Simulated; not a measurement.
**Stackings of PtTe2 on InS**

Shifts are of the upper layer in fractions of its own cell; each row is held in its registry by symmetry or ends near it. The vacuum step is the top level less the bottom one. Sheets (PtTe2 octahedral (1T); InS a predicted or substrate-bound sheet, here free; layers strained to one cell).

Level of theory: PBE+D3(BJ) (plane waves to 420 eV, PAW). Spin–orbit coupling is left out; with elements this heavy it can move edges by tenths of an eV. A dipole correction is on.

| registry and contact | space group | spacing (Å) | energy over the lowest (meV/Å²) | vacuum step (eV) |
|---|---|---|---|---|
| antiparallel, no shift; facing atoms over hollows or bridges | P3m1 | 2.91 | 0.2 | -0.18 |
| antiparallel, shifted by (1/3,2/3); facing Te atop S | P3m1 | [?] | 9.7 | -0.21 |
| antiparallel, shifted by (2/3,1/3); facing atoms over hollows or bridges | P3m1 | 2.94 | 0.0 | -0.24 |
| parallel, no shift; facing Te atop S | P3m1 | 3.72 | 9.5 | -0.21 |
| parallel, shifted by (1/3,2/3); facing atoms over hollows or bridges | P3m1 | 2.81 | 0.0 | -0.20 |
| parallel, shifted by (2/3,1/3); facing atoms over hollows or bridges | P3m1 | 3.04 | 1.1 | -0.23 |

### Question
What belongs in the gaps?

### Answer

- antiparallel, shifted by (1/3,2/3); facing Te atop S, spacing (Å): 3.75
